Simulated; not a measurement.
## Volume per atom of SiC (model structure, started from the beta GaS type, P6₃/mmc, No. 194, 8 atoms in the cell) at several levels of theory

No measured value is used here.

```json
[
 {"level (code)": "PBE", "value (Å³/atom)": "___"},
 {"level (code)": "PBEsol", "value (Å³/atom)": "14.26"},
 {"level (code)": "PBE-D3(BJ)", "value (Å³/atom)": "12.78"}
]
```

Problem. Some entries are withheld; supply them.

Solution. 
- PBE, value (Å³/atom): 15.95

The program's density-functional and Hartree–Fock values are scalar-relativistic unless marked +SOC, with PAW data made under PBE.

A model structure was made by putting elements into a prototype or built by hand; it is no filed structure, need not be a known phase, and can be a saddle point held by its symmetry.
